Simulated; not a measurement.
A geometry from early in the relaxation of a constructed model of the (110) surface of bcc Nb, p(2x2) layer of I, one a cell, on the site that continues the host's stacking (bottom of the slab: a bare face, its two planes held).

```
CELL_PARAMETERS angstrom
      5.73464     0.00000     0.00000
     -1.91155     5.40667     0.00000
      0.00000     0.00000    30.50000
ATOMIC_POSITIONS crystal
  Nb 0.25000 0.25000 0.26417
  Nb 0.25000 0.75000 0.26417
  Nb 0.75000 0.25000 0.26417
  Nb 0.75000 0.75000 0.26417
  Nb 0.50000 0.50000 0.34093
  Nb 0.50000 0.00000 0.34093
  Nb 0.00000 0.50000 0.34093
  Nb 0.00000 0.00000 0.34093
  Nb 0.75000 0.75000 0.41782
  Nb 0.75000 0.25000 0.41764
  Nb 0.25000 0.75000 0.41764
  Nb 0.25000 0.25000 0.41773
  Nb 0.99898 0.99898 0.49484
  Nb 0.99996 0.50004 0.49502
  Nb 0.50004 0.99996 0.49502
  Nb 0.50102 0.50102 0.49484
  Nb 0.25000 0.25000 0.57018
  Nb 0.25000 0.75000 0.57311
  Nb 0.75000 0.25000 0.57311
  Nb 0.75000 0.75000 0.57378
  Nb 0.48966 0.48966 0.64816
  Nb 0.49594 0.00406 0.64707
  Nb 0.00406 0.49594 0.64707
  Nb 0.01034 0.01034 0.64816
  I  0.75000 0.75000 0.72949
```

Set-up: 25 atoms, 14.4 Å thick at the start; mesh 7x7x1; 0.1 eV smearing; dipole correction on; one frame; start symmetry kept, larger cells not searched; no spin, no spin-orbit, no U.

### Question
Which of the free atoms feel forces over three tenths of the largest in PBE run with an electronic-structure code, and what are they? Held atoms (counted from 1): 1, 2, 3, 4, 5, 6, 7, 8.

### Answer


```tsv
atom	Fx (eV/Å)	Fy	Fz
I25	0.00	0.00	-1.01
```
